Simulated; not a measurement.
Input for Sr 8H (hcchchhc) (a stacking that need not occur in nature):

Input:
```yaml
crystal:
  lattice:
    - [4.263853887, -0.00000003, 0.000000021]
    - [-2.131926919, 3.6926058, -0.000000011]
    - [0.000000139, 0.0, 27.851377167]
  atoms:
    - { symbol: Sr, position: [0.0, 0.0, 0.0] }
    - { symbol: Sr, position: [0.6666667, 1.3333333, 0.125] }
    - { symbol: Sr, position: [0.3333333, 0.6666667, 0.25] }
    - { symbol: Sr, position: [0.0, 0.0, 0.375] }
    - { symbol: Sr, position: [0.3333333, 0.6666667, 0.5] }
    - { symbol: Sr, position: [0.6666667, 1.3333333, 0.625] }
    - { symbol: Sr, position: [0.3333333, 0.6666667, 0.75] }
    - { symbol: Sr, position: [0.6666667, 1.3333333, 0.875] }
basis:
  ecutwfc: 420
  ecutrho_ratio: 4
  xc_grid: 2
kpoints:
  mp_grid: { grid: [21, 21, 3] }
hamiltonian:
  xc: pbe
  dispersion: none
  pseudopotentials: { kind: paw }
scf:
  n_extra_bands: 18
  occupations: { method: fermi_dirac, width: 0.05 }
output:
  forces: true
  stress: true
relax:
  f_tol: 0.01
  max_steps: 60
  cell: { stress_tol: 0.03 }
```

All values below come from PBE (plane waves to 420 eV, PAW). Spin–orbit coupling is left out. Its k-point mesh 21×21×3, Fermi–Dirac width 0.05 eV.

### Question
Write the closing report of this run, without the band table and long remarks, to eight decimals at most.

### Answer
```
SCF converged after 5 iterations
Free energy (F): -28353.798048 eV
Harris-Foulkes:  -28353.798048 eV  (|F-HF|=3.64e-12)
Internal energy: -28353.709844 eV  (E = F + TS)
E sigma→0 (E₀):  -28353.753946 eV
Entropy (-TS):   -0.088204 eV (-11.026 meV/atom)
Fermi energy:    5.082594 eV
--- Per-component energies (eV) ---
  E_band       = -1090.563858
  E_kinetic    = 1931.523045
  E_local      = -6169.039419  (includes V_loc(G=0)·N_el)
  E_nonlocal   = 1622.929638
  E_hartree    = 1561.878444
  E_xc         = -1369.860398
  E_vxc        = -1274.035606  (∫ρ·V_xc dr)
  E_paw        = -21557.740365  (= ΣΔE_a)
  E_vpaw       = -325.698434  (= ΣTr[D̂ρ^β])
  E_aug_tail   = -0.000009  (compensation charges beyond the density's cutoff)
  E_ewald      = -4373.400779
  E_smearing   = -0.088204  (= −TS)
  E_closure    = 0.000000  (closes the sum)
  Σ components = -28353.798048   (vs F -28353.798048, Δ=0.00e0)
--- Forces (eV/Å), atoms counted from 1 ---
  atom   1  Sr    0.00000000    0.00000000    -0.00034878
  atom   2  Sr     0.00000000     0.00000000     0.00078958
  atom   3  Sr    0.00000000    0.00000000    -0.00078958
  atom   4  Sr     0.00000000     0.00000000     0.00034878
  atom   5  Sr     0.00000000     0.00000000     0.00028910
  atom   6  Sr    0.00000000    0.00000000    -0.00100331
  atom   7  Sr     0.00000000     0.00000000     0.00100331
  atom   8  Sr    0.00000000    0.00000000    -0.00028910
  max |Σ_I F_I| component: 1.42e-17 eV/Å
--- Stress (GPa, compression-positive) ---
       -0.002602      0.000000       0.000000
       0.000000      -0.002602       0.000000
        0.000000       0.000000      -0.000767
  P = ⅓ Tr σ = -0.0020 GPa (-0.020 kbar)
--- Relaxed structure (3 steps of the walk, 3 accepted, 1 SCFs on fresh bases) ---
  F+E_penalty+E_count = -28353.79804846 eV   max|allowed force component| = 1.003e-3 eV/Å   (the final SCF, on the basis selected at the relaxed cell)
  cell:  # Å, volume = 440.3010 Å³
    - [4.26443861, -2.91490782e-8, 0.0]
    - [-2.13221928, 3.69311218, 0.0]
    - [0.0, 1.89279009e-9, 27.95730354]
  atoms:
    - { symbol: Sr, position: [0.0, 0.0, 0.00017346] }
    - { symbol: Sr, position: [0.66666667, 1.33333333, 0.12520093] }
    - { symbol: Sr, position: [0.33333333, 0.66666667, 0.24979907] }
    - { symbol: Sr, position: [0.0, 0.0, 0.37482654] }
    - { symbol: Sr, position: [0.33333333, 0.66666667, 0.49984940] }
    - { symbol: Sr, position: [0.66666667, 1.33333333, 0.62480257] }
    - { symbol: Sr, position: [0.33333333, 0.66666667, 0.75019743] }
    - { symbol: Sr, position: [0.66666667, 1.33333333, 0.87515060] }
```

Cost: around 5 core-minutes (rough).
